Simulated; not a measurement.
Here is the system:

```
ZnTe
1.0
   -0.06296     2.98886     2.98886
    2.98886    -0.06296     2.98886
    2.98886     2.98886    -0.06296
Zn Te
1 1
Direct
  0.50193   0.50193   0.50193
  0.24807   0.24807   0.24807
```

The numbers are results of PBEsol with spin-orbit coupling, rigid bands (plane waves, PAW), not measurements. Condition of this run: uniaxial stress along [111] of 2 GPa (compression positive) (the target of the relaxation). Cell: cell and atoms relaxed with PBEsol, then loaded as said.

### Question
Predict the conductivity mass (n e² τ/σ) of dilute electrons at 300 K, with σ averaged over directions.

### Answer
0.090 mₑ.

### Question
What conductivity effective mass do dilute holes have at 300 K, with σ again averaged over directions?

### Answer
0.29 mₑ. This average hides a strong anisotropy under the stress: holes are much lighter along [111] than across it.

### Question
And the band gap?

### Answer
0.92 eV at this level; semilocal functionals usually fall short of the measured gap.

Rigid bands, one relaxation time for all states, no polarons.
